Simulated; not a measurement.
Defect: interstitial Cu in silicon strained by -1.5 % along x and y, z held, charge state +1. The step: one Cu atom jumps by itself; the atom moves 2.34 Å along (0.25, -0.25, -0.25) of the unit cell; the moving atom starts with neighbours 4 Si at 2.42, 4 Si at 2.71, Si at 2.75, Si at 2.76 Å and ends with 4 Si at 2.42, 4 Si at 2.71, Si at 2.75, Si at 2.76 Å. DFT values are from the program (plane-wave PAW, 420 eV unless said) in a cell of 64 host sites, spin-restricted, static, with no finite-size correction. The charge state is imposed; whether it is stable for some Fermi level was not computed. Sites that were not tried may lie lower. For the PBE band: the saddle point's order was not checked, and it lies on a symmetry element of the cell, where a band can be held.

```json
[
 {"Level": "PBE, a 2×2×2 k-point mesh shifted by half a step, band relaxed", "Forward barrier (eV)": "0.17", "Cost of the band or of the saddle's single point": "about 70 core-minutes (a rough figure)"},
 {"Level": "PBE, a 3×3×3 k-point mesh shifted by half a step, same geometries", "Forward barrier (eV)": "0.17", "Cost of the band or of the saddle's single point": "around 11 core-minutes (rough)"}
]
```

The program is a first-principles code.
